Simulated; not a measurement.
Formation energies of neutral defects against the elements (graphite for carbon, diatomic gases, S8), in corundum (eV), each at one geometry relaxed with PBE and evaluated with PBE, r2SCAN. Cell and caveats: 120-site cell; 2×2×2 Γ-centred k-points; charged states image-corrected; no spin–orbit coupling; no Hubbard U; energies good to tenths of an eV; flagged in the runs: for some of the defects a host whose relaxation on this sampling wasn't shown to rest, a strain field that reaches the edge of the cell.

```json
[
 {"defect": "In on the Al site", "PBE": "4.96", "r2SCAN": "4.62"},
 {"defect": "Sc on the Al site", "PBE": "-0.46", "r2SCAN": "-0.71"},
 {"defect": "Cu on the Al site", "PBE": "7.01", "r2SCAN": "7.04"},
 {"defect": "Zr on the Al site", "PBE": "3.07", "r2SCAN": "2.77"},
 {"defect": "Sn on the Al site", "PBE": "7.16", "r2SCAN": "7.20"}
]
```

PBE less r2SCAN: over the 5 rows with both numbers (drawn at random from the settled rows of this host; unsettled states are left out), mean 0.16 eV, median 0.25 eV, mean size 0.19 eV, from -0.04 to 0.34 eV.
